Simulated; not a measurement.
## Generalised stacking-fault line: GaN (wurtzite), prismatic {10-10} plane, cut in the gap of 0.93 Å between GaN and GaN layers, slip along 1/3<11-20>

All values below come from PBE (plane waves to 420 eV, PAW).

One fault in a tilted periodic cell of 12 layers (16.723 Å high, held); atoms relax along the normal alone, which with the held height raises the peaks somewhat. Slip vector 3.218 Å long. k-points: Γ-centred 8×5×2 mesh; occupations: Fermi-Dirac, 0.050 eV; spin polarisation not allowed. Scalar-relativistic, no spin-orbit coupling.

```csv
fraction of slip,γ (mJ/m²)
0.000,0
0.083,644
0.167,1701
0.250,2456
0.333,2896
0.417,3118
0.500,3185
0.583,3118
0.667,2895
0.750,2456
0.833,1701
0.917,644
```

| Property | Result |
|---|---|
| highest fault energy on the line | 3190 mJ/m² at 0.50 of the slip |
| inner minima (faults that can rest on this line) | none on the points computed |
| steepest rise (ideal shear stress of rigid slip, from neighbouring points) | 39 GPa |
| pressure of the held cell at the peak | 7.96 GPa |
